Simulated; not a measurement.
The parent structure is TaS2 in the CdI2 type structure (space group P-3m1, No. 164; a = 3.275 Å, c = 5.588 Å; layered, stacked along the Cartesian z axis).

Level of theory: PBEsol-D3(BJ), no spin-orbit coupling, earlier PAW set.

For the base:

| Property | Result |
|---|---|
| Shortest interatomic distance | 2.445 Å |

The change: full substitution S → W; the structure is relaxed again.

### Question
Estimate the effect on the shortest interatomic distance.

### Answer
The shortest interatomic distance grows by 0.216 Å to 2.661 Å.

No phonon test of stability was made. As relaxed here, TaW2 is a hypothetical phase, not in the database extracts checked. The final runs are not spin-polarised. An odd electron count without spin: TaW2 and TaS2. TaW2 changed shape or symmetry markedly on relaxing and may have left the parent's structure type.
